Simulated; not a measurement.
A structure of (MgS)5/(MgSe)9 zinc blende (110) superlattice on MgS (MgS and MgSe held in this type, which need not be the stable form) off equilibrium:

```xyz
28
Lattice="4.0292 0.0000 0.0000 0.0000 5.6981 0.0000 0.0000 0.0000 29.8268" Properties=species:S:1:pos:R:3 pbc="T T T"
Mg     0.0000     0.0000     0.0000
S      2.0146     1.4245     0.0000
Mg     2.0146     2.8491     2.0146
S      0.0000     4.2736     2.0146
Mg     0.0000     0.0000     4.0292
S      2.0146     1.4245     4.0292
Mg     2.0146     2.8491     6.0438
S      0.0000     4.2736     6.0438
Mg     0.0000     0.0000     8.0584
S      2.0146     1.4245     8.0584
Mg     2.0146     2.8491    10.1632
Se     0.0000     4.2736    10.1632
Mg     0.0000     0.0000    12.3580
Se     2.0146     1.4245    12.3580
Mg     2.0146     2.8491    14.5529
Se     0.0000     4.2736    14.5529
Mg     0.0000     0.0000    16.7478
Se     2.0146     1.4245    16.7478
Mg     2.0146     2.8491    18.9426
Se     0.0000     4.2736    18.9426
Mg     0.0000     0.0000    21.1375
Se     2.0146     1.4245    21.1375
Mg     2.0146     2.8491    23.3323
Se     0.0000     4.2736    23.3323
Mg     0.0000     0.0000    25.5272
Se     2.0146     1.4245    25.5272
Mg     2.0146     2.8491    27.7221
Se     0.0000     4.2736    27.7221
```

All values below come from PBE (plane waves to 420 eV, PAW). Spin–orbit coupling is left out. Its k-point mesh 6×4×1, Fermi–Dirac width 0.01 eV.

### Question
What forces act on the atoms (eV/Å, in the order given), and what is the pressure?

### Answer
| atom | Fx | Fy | Fz |
|---|---|---|---|
| Mg1 | 0.000 | 0.231 | 0.261 |
| S2 | 0.000 | 0.088 | -0.257 |
| Mg3 | 0.000 | -0.003 | -0.021 |
| S4 | 0.000 | -0.008 | -0.011 |
| Mg5 | 0.000 | 0.008 | 0.000 |
| S6 | 0.000 | -0.001 | 0.000 |
| Mg7 | 0.000 | -0.003 | 0.021 |
| S8 | 0.000 | -0.008 | 0.011 |
| Mg9 | 0.000 | 0.231 | -0.261 |
| S10 | 0.000 | 0.088 | 0.257 |
| Mg11 | 0.000 | -0.815 | -0.239 |
| Se12 | 0.000 | 0.497 | 0.279 |
| Mg13 | 0.000 | -0.614 | 0.011 |
| Se14 | 0.000 | 0.621 | 0.006 |
| Mg15 | 0.000 | -0.616 | 0.000 |
| Se16 | 0.000 | 0.614 | -0.001 |
| Mg17 | 0.000 | -0.613 | 0.000 |
| Se18 | 0.000 | 0.614 | 0.000 |
| Mg19 | 0.000 | -0.614 | 0.000 |
| Se20 | 0.000 | 0.614 | 0.000 |
| Mg21 | 0.000 | -0.613 | 0.000 |
| Se22 | 0.000 | 0.614 | 0.000 |
| Mg23 | 0.000 | -0.616 | 0.000 |
| Se24 | 0.000 | 0.614 | 0.001 |
| Mg25 | 0.000 | -0.614 | -0.011 |
| Se26 | 0.000 | 0.621 | -0.006 |
| Mg27 | 0.000 | -0.815 | 0.239 |
| Se28 | 0.000 | 0.497 | -0.279 |

Pressure: 2.53 GPa.
